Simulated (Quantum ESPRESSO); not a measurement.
Output of a Quantum ESPRESSO run (abridged):

```
     Message from routine setup:
     using ibrav=0 with symmetry is DISCOURAGED, use correct ibrav instead
     G-vector sticks info
     --------------------
     sticks:   dense  smooth     PW     G-vecs:    dense   smooth      PW
     Sum        1417    1147    313                54309    38937    5895

     bravais-lattice index     =            0
     lattice parameter (alat)  =      10.1665  a.u.
     unit-cell volume          =    1137.1288 (a.u.)^3
     number of atoms/cell      =            6
     number of atomic types    =            2
     number of electrons       =        82.00
     number of Kohn-Sham states=           49
     kinetic-energy cutoff     =      40.0000  Ry
     charge density cutoff     =     200.0000  Ry
     scf convergence threshold =      1.0E-10
     mixing beta               =       0.7000
     number of iterations used =            8  plain     mixing
     Exchange-correlation=  SLA  PZ   NOGX NOGC
                           (   1   1   0   0   0   0   0)

     crystal axes: (cart. coord. in units of alat)
               a(1) = (   1.000000   0.000000   0.000000 )
               a(2) = (  -0.500000   0.866025   0.000000 )
               a(3) = (   0.000000   0.000000   1.249568 )

     reciprocal axes: (cart. coord. in units 2 pi/alat)
               b(1) = (  1.000000  0.577350 -0.000000 )
               b(2) = (  0.000000  1.154701  0.000000 )
               b(3) = (  0.000000 -0.000000  0.800277 )

     ./in_lda_v1.4.uspp.F.UPF
     Pseudo is Ultrasoft + core correction, Zval = 13.0
     Using radial grid of  889 points,  6 beta functions with:
     Q(r) pseudized with  6 coefficients,  rinner =    1.400   1.400   1.400
                                                       1.400   1.400

     ./sb_lda_v1.4.uspp.F.UPF
     Pseudo is Ultrasoft + core correction, Zval = 15.0
     Using radial grid of  891 points,  6 beta functions with:
   [... lines left out ...]
         6        Sb     tau(   6) = (   0.0000000   0.5773503   0.3123920  )

   Crystallographic axes

     site n.     atom                  positions (cryst. coord.)
         1        In     tau(   1) = (  0.6666667  0.3333333  0.2500000  )
         2        In     tau(   2) = (  0.3333333  0.6666667  0.7500000  )
         3        In     tau(   3) = (  0.0000000  0.0000000  0.5000000  )
         4        In     tau(   4) = (  0.0000000  0.0000000  0.0000000  )
         5        Sb     tau(   5) = (  0.6666667  0.3333333  0.7500000  )
         6        Sb     tau(   6) = (  0.3333333  0.6666667  0.2500000  )

     number of k points=    15  Fermi-Dirac smearing, width (Ry)=  0.0100
                       cart. coord. in units 2pi/alat
        k(    1) = (   0.0000000   0.0000000   0.0000000), wk =   0.0200000
        k(    2) = (   0.0000000   0.0000000   0.2000692), wk =   0.0400000
        k(    3) = (   0.0000000   0.0000000  -0.4001383), wk =   0.0200000
   [... 12 lines left out ...]

     Dense  grid:    54309 G-vectors     FFT dimensions: (  45,  45,  60)

     Smooth grid:    38937 G-vectors     FFT dimensions: (  45,  45,  54)

     Initial potential from superposition of free atoms

     starting charge      74.0000, renormalised to      82.0000
     Self-consistent Calculation

     iteration #  1     ecut=    40.00 Ry     beta= 0.70
     Davidson diagonalization with overlap

---- Real-time Memory Report at c_bands before calling an iterative solver
           217 MiB given to the printing process from OS
           101 MiB allocation reported by mallinfo(arena+hblkhd)
------------------
     ethr =  1.00E-02,  avg # of iterations =  2.9

     total energy              =    -894.87352451 Ry
     estimated scf accuracy    <      15.75080244 Ry

     iteration #  2     ecut=    40.00 Ry     beta= 0.70
     Davidson diagonalization with overlap

---- Real-time Memory Report at c_bands before calling an iterative solver
           294 MiB given to the printing process from OS
           119 MiB allocation reported by mallinfo(arena+hblkhd)
------------------
     ethr =  1.00E-02,  avg # of iterations =  2.0

     total energy              =    -900.83233304 Ry
     estimated scf accuracy    <       4.12269432 Ry

     iteration #  3     ecut=    40.00 Ry     beta= 0.70
   [... lines left out ...]
------------------
     ethr =  5.03E-03,  avg # of iterations =  2.0

     total energy              =    -901.56205801 Ry
     estimated scf accuracy    <       0.04055505 Ry

   [... 6 blocks of this kind left out ...]

     iteration # 10     ecut=    40.00 Ry     beta= 0.70
     Davidson diagonalization with overlap

---- Real-time Memory Report at c_bands before calling an iterative solver
           307 MiB given to the printing process from OS
           132 MiB allocation reported by mallinfo(arena+hblkhd)
------------------
     ethr =  5.14E-12,  avg # of iterations =  2.0

     total energy              =    -901.57493858 Ry
     estimated scf accuracy    <          2.6E-10 Ry

     iteration # 11     ecut=    40.00 Ry     beta= 0.70
     Davidson diagonalization with overlap

---- Real-time Memory Report at c_bands before calling an iterative solver
           308 MiB given to the printing process from OS
           133 MiB allocation reported by mallinfo(arena+hblkhd)
------------------
     ethr =  3.19E-13,  avg # of iterations =  3.4
     End of self-consistent calculation

          k = 0.0000 0.0000 0.0000 (  4843 PWs)   bands (ev):

   -19.2517 -19.2517 -19.2517 -19.2517 -19.2045 -19.2045 -19.2025 -19.2025
   -19.1933 -19.1927  -5.0857  -5.0577  -5.0577  -5.0018  -5.0018  -4.9232
    -4.9218  -4.9218  -4.8957  -4.8957  -4.8640  -4.8640  -4.8563  -4.8460
    -4.8460  -4.8103  -4.8103  -4.7815  -4.7534  -4.7534  -1.3096   0.5263
     4.0091   4.9756   5.2829   7.1887   7.1887   7.7913   7.7913   7.8667
     9.0313   9.2343   9.2343   9.5260  10.0757  11.6728  11.6728  11.9803
    11.9803

     occupation numbers
     1.0000   1.0000   1.0000   1.0000   1.0000   1.0000   1.0000   1.0000
     1.0000   1.0000   1.0000   1.0000   1.0000   1.0000   1.0000   1.0000
     1.0000   1.0000   1.0000   1.0000   1.0000   1.0000   1.0000   1.0000
     1.0000   1.0000   1.0000   1.0000   1.0000   1.0000   1.0000   1.0000
     1.0000   1.0000   1.0000   1.0000   1.0000   1.0000   1.0000   1.0000
     0.9801   0.9172   0.9172   0.5648   0.0223   0.0000   0.0000   0.0000
     0.0000

          k = 0.0000 0.0000 0.2001 (  4856 PWs)   bands (ev):

   -19.2517 -19.2517 -19.2517 -19.2517 -19.2042 -19.2042 -19.2028 -19.2028
   -19.1932 -19.1927  -5.0436  -5.0396  -5.0396  -4.9960  -4.9960  -4.9382
    -4.9382  -4.9280  -4.9280  -4.9168  -4.8619  -4.8494  -4.8494  -4.8405
    -4.8405  -4.8213  -4.8006  -4.8006  -4.7602  -4.7602  -1.1297   0.1066
     4.1746   4.8703   6.0235   7.3141   7.3383   7.3383   7.8570   7.8570
     8.4442   9.0827   9.0827   9.8838  10.3364  10.3364  11.5915  11.7535
    13.6759

     occupation numbers
     1.0000   1.0000   1.0000   1.0000   1.0000   1.0000   1.0000   1.0000
     1.0000   1.0000   1.0000   1.0000   1.0000   1.0000   1.0000   1.0000
     1.0000   1.0000   1.0000   1.0000   1.0000   1.0000   1.0000   1.0000
     1.0000   1.0000   1.0000   1.0000   1.0000   1.0000   1.0000   1.0000
     1.0000   1.0000   1.0000   1.0000   1.0000   1.0000   1.0000   1.0000
     0.9997   0.9713   0.9713   0.0855   0.0033   0.0033   0.0000   0.0000
     0.0000

   [... 13 blocks of this kind left out ...]

     the Fermi energy is     9.5615 ev

!    total energy              =    -901.57493858 Ry
     estimated scf accuracy    <          2.0E-11 Ry
     smearing contrib. (-TS)   =      -0.01006977 Ry
     internal energy E=F+TS    =    -901.56486881 Ry

     The total energy is F=E-TS. E is the sum of the following terms:
     one-electron contribution =    -323.15631822 Ry
     hartree contribution      =     220.56989278 Ry
     xc contribution           =    -235.34688432 Ry
     ewald contribution        =    -563.63155905 Ry

     convergence has been achieved in  11 iterations

     Forces acting on atoms (cartesian axes, Ry/au):

     atom    1 type  1   force =     0.00000000   -0.00000000    0.00000000
   [... zero for the other atoms too ...]

     Total force =     0.000000     Total SCF correction =     0.000000

          total   stress  (Ry/bohr**3)                   (kbar)     P=      -47.28
  -0.00033224   0.00000000  -0.00000000          -48.87        0.00       -0.00
   0.00000000  -0.00033224   0.00000000            0.00      -48.87        0.00
   0.00000000  -0.00000000  -0.00029978            0.00       -0.00      -44.10

   JOB DONE.
```

Q: What input produced this log?

A: Other spellings and defaults could give the same log, and not every line can be read from it. The input that was run (DFT, LDA (PZ), plane waves, GBRV 1.5 ultrasoft (LDA) pseudopotentials):

```fortran
&control
  calculation = 'scf',
  prefix = 'pwscf',
  outdir = './work',
  pseudo_dir = './',
  verbosity = 'high',
  tprnfor = .true.,
  tstress = .true.,
/
&system
  ibrav = 0,
  nat = 6,
  ntyp = 2,
  ecutwfc = 40,
  ecutrho = 200,
  occupations = 'smearing',
  smearing = 'fd',
  degauss = 0.0099958,
/
&electrons
  conv_thr = 1.0d-10,
/
ATOMIC_SPECIES
In   114.8180  in_lda_v1.4.uspp.F.UPF
Sb   121.7600  sb_lda_v1.4.uspp.F.UPF
ATOMIC_POSITIONS bohr
In    5.083268751    2.934826582    3.175944590
In    0.000000000    5.869653163    9.527833769
In    0.000000000    0.000000000    6.351889180
In    0.000000000    0.000000000    0.000000000
Sb    5.083268751    2.934826582    9.527833769
Sb    0.000000000    5.869653163    3.175944590
K_POINTS automatic
5 5 4  0 0 0
CELL_PARAMETERS angstrom
   5.379899960     0.000000000     0.000000000
  -2.689949980     4.659130035     0.000000000
   0.000000000     0.000000000     6.722550000
```

The starting cell comes from a database of computed structures (which also holds hypothetical and non-ambient phases and stackings), without a prior relaxation at this level. With a pressure of about -5 GPa the cell is away from its equilibrium volume at this level. The run gives no clean gap (levels at the Fermi energy touch, overlap or are partly filled at this smearing), which alone does not show that the compound is a metal.
